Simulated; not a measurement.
Consider Rh in the fcc (Cu type) structure (space group Fm-3m, No. 225; a = 3.8322 Å; relaxed with 0.1 eV smearing). Axes: x, y, z lie along the cube axes.

(Cell as relaxed with PBE.)

Levels (PAW, earlier PAW set): PBE (420 eV, without spin-orbit coupling); r2SCAN (500 eV, without spin-orbit coupling).

Each level relaxes its own structure.

```tsv
base	PBE	r2SCAN
volume per atom	14.07 Å³	13.74 Å³
lattice parameter a	3.832 Å	3.802 Å
band gap	zero	zero
```

It is then changed as follows: the cell is compressed by 2.57 % along z with no lateral relaxation; the atoms relax in the strained cell.

| quantity | PBE | r2SCAN |
|---|---|---|
| energy relative to the base (free energy F) | +12 meV/atom | … |
| pressure (mean of the normal stresses, compression positive) | 7.2 GPa | … |
| shortest interatomic distance | 2.675 Å | … |

### Question
Given the PBE results, estimate those of r2SCAN.

### Answer

- energy relative to the base (free energy F), r2SCAN: +13 meV/atom
- pressure (mean of the normal stresses, compression positive), r2SCAN: 7.9 GPa
- shortest interatomic distance, r2SCAN: 2.654 Å

PBE's energy relative to the base lies 0.8 meV/atom below r2SCAN's; PBE's pressure lies 0.7 GPa below r2SCAN's; PBE's shortest interatomic distance lies 0.021 Å above r2SCAN's (0.8 %). Neither level is exact; r2SCAN is the comparison here, not a measurement.

No phonon test of stability was made. The final runs are not spin-polarised.
